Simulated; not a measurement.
Input:

End structure of H on the 1x1 (111) surface of fcc Au (the real clean face reconstructs), one in a 2x2 cell, started at the site 'bridge Au-Au (span 2.9 Å)':

```xyz
17
Lattice="5.8792 0.0000 0.0000 -2.9396 5.0915 0.0000 0.0000 0.0000 26.5000" Properties=species:S:1:pos:R:3 pbc="T T T"
Au     0.0000     1.6972     9.6496
Au    -1.4698     4.2429     9.6496
Au     2.9396     1.6972     9.6496
Au     1.4698     4.2429     9.6496
Au     1.4698     0.8486    12.0651
Au     0.0000     3.3943    12.0651
Au     4.4094     0.8486    12.0651
Au     2.9396     3.3943    12.0651
Au    -0.0106    -0.0061    14.4275
Au    -1.4867     2.5360    14.4863
Au     2.9179    -0.0062    14.4262
Au     1.4536     2.5301    14.4262
Au    -0.0720     1.7034    16.9325
Au    -1.5004     4.1775    16.9325
Au     2.9508     1.7037    16.9331
Au     1.4396     4.2255    16.7894
H      1.4396     0.8312    17.6449
```

Set-up: 17 atoms, 7.2 Å thick at the start under the adsorbate (thin: gaps and levels are the slab's own); mesh 6x6x1; 0.1 eV smearing; dipole correction on; 8 atoms held, the rest relaxed; start symmetry kept, larger cells not searched; no spin, no spin-orbit, no U, no dispersion correction. At the end it is bonded to 3 Au. In PBE it is, or lies within 0.03 eV of, the lowest of the starts that converged.

A negative adsorption energy means that the adsorbate is more stable on the surface than in its reference.

What is the computed change of the step from the bottom to the top vacuum level, against the clean slab (PBE)?

-0.087 eV

Give the adsorption energy against ½ H2(g) at the level PBE.

0.17 eV

Predict the change of the work function from PBE.

-0.052 eV

Predict the work function of the top face from PBE.

5.07 eV
